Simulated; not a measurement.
A (0001) superlattice of 6 layers of AlN and 6 of GaN (both in the wurtzite type), in-plane lattice that of GaN strained by +3 %; the cell holds Al6N12Ga6. The layers are 14.4 Å (AlN) and 15.5 Å (GaN) thick, and the averaged potential energy of an electron has a slope of +7.1 MV/cm × e in AlN.

The numbers are results of PBE (plane waves to 420 eV, PAW), not measurements. No spin–orbit coupling. Its k-point mesh 9×9×1, Fermi–Dirac width 0.01 eV.

**Question.** What slope does periodicity ask of GaN, and what drop builds up across AlN?

**Answer.** The potential must return over a period, so the slope in GaN is −(+7.1) × 14.4 / 15.5 = -6.6 MV/cm × e if the steps at the two interfaces cancel; the supercell shows -5.9. The drop across AlN is 1.03 eV.
